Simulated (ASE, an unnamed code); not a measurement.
One thermal frame of HfB2 (AlB2 type), cell Hf36B72, begun in the crystal structure [in the CHGNet run: it stayed crystalline; mean temperature 306 K (target 300 K); density 11.00 g/cm³], 300 K, computed in the unnamed code (plane waves, PAW) at several levels on the same positions and k-sampling (one point, (1/4, 1/4, 1/4)); no spin polarisation or spin-orbit coupling.

The frame comes from MD with CHGNet (ASE). The base level is PBE (cutoff 420 eV), whose static pressure on this k-sampling is -0.2 GPa. On the run's last frame a denser k-mesh moved the forces by 0.064 eV/Å rms, the static pressure by 0.02 GPa and the free energy by 1 meV/atom, which is about how far such values are converged. CHGNet's forces on these frames are only 0.47 times the DFT ones, so the atoms are displaced more than DFT's own dynamics would at this temperature. That check is the base level's. Differences between levels on one k-sampling err less than the absolute values. Cutoffs of the other levels: 500 eV for r2SCAN, the files' default (420 eV for most) otherwise. Volume per atom 10.07 Å³.

```tsv
level	static pressure less the base's (GPa)	rms force change from the base (eV/Å)	cost
PBE	0	0	(base)
r2SCAN	-1.9	0.02	around 4 core-minutes (rough)
PBEsol	-5.6	0.02	about 2.1 core-minutes (a rough figure)
LDA	-11.2	0.05	around 110 core-seconds (rough)
```

The unnamed code is a program for electronic structure.
